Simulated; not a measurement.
The reference is Si3N4 (space group I-43d, No. 220).

Si3N4 is modelled in the cubic space group I-43d (No. 220), Pearson symbol cI28. This is none of the well-known phases of silicon nitride (trigonal α, hexagonal β, cubic spinel γ). Cell: a = b = c = 6.455 Å, α = β = γ = 90.00°. N on 16c is coordinated by 3 Si at 1.747 Å (trigonal planar). Si on 12b sees 4 N at 1.747 Å (tetrahedral). (Neighbours: up to the widest gap in distance over summed covalent radii, below 1.35, at either atom.)
(The calculation used a cell of 14 atoms; values per cell refer to that cell.)

All numbers come from PBEsol, spin-orbit coupling left out.

For the base:

The gap character is indirect, k = (0, 1/3, 1/3) in the run's primitive reciprocal basis → Γ–H (50 % along) and the volume per atom comes out as 9.60 Å³.

The change: a hydrostatic pressure of 5 GPa.

Question: How does this affect the mean gap deformation potential ΔEg/Δln V?

Answer: The mean gap deformation potential ΔEg/Δln V is -1.7 eV.

Question: Estimate the effect on the gap character.

Answer: The gap character stays indirect, k = (0, 1/3, 1/3) in the run's primitive reciprocal basis → Γ–H (50 % along).

Question: How does this affect the volume per atom?

Answer: The volume per atom drops by 0.177 Å³ (9.60 Å³ → 9.43 Å³).

Load acts through the strain it causes; cell and atoms are relaxed under it. No phonon test of stability was made. Competing high-pressure phases were not computed.
